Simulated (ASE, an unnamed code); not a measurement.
One thermal frame of FeAl (CsCl type), cell Al27Fe27, with the crystal as the starting point [in the CHGNet run: it stayed crystalline; mean temperature 289 K (target 300 K); density 5.72 g/cm³, volume -3 % from the start crystal's], 300 K, computed in the unnamed code (plane waves, PAW) at several levels on the same positions and k-sampling (one point, (1/4, 1/4, 1/4)); no spin polarisation or spin-orbit coupling.

The frame comes from MD with CHGNet (ASE). The base level is PBE (cutoff 420 eV), whose static pressure on this k-sampling is -0.7 GPa. On the run's last frame a denser k-mesh moved the forces by 0.037 eV/Å rms, the static pressure by -0.25 GPa and the free energy by -7 meV/atom, which is about how far such values are converged. CHGNet's forces on these frames are only 0.76 times the DFT ones, so the atoms are displaced more than DFT's own dynamics would at this temperature. That check is the base level's. Differences between levels on one k-sampling err less than the absolute values. Cutoffs of the other levels: 500 eV for r2SCAN, the files' default (420 eV for most) otherwise. Volume per atom 12.01 Å³.

```csv
level,static pressure less the base's (GPa),rms force change from the base (eV/Å),cost
PBE,0,0,(base)
r2SCAN,…,0.03,about 2.4 core-minutes (a rough figure)
PBEsol,…,0.02,about 24 core-seconds (a rough figure)
LDA,…,…,very roughly 28 core-seconds
```

Q: Complete the blanks.

A: 
- r2SCAN, static pressure less the base's (GPa): -5.1
- PBEsol, static pressure less the base's (GPa): -5.4
- LDA, static pressure less the base's (GPa): -10.8
- LDA, rms force change from the base (eV/Å): 0.06

The unnamed code is a quantum-chemistry and plane-wave program.
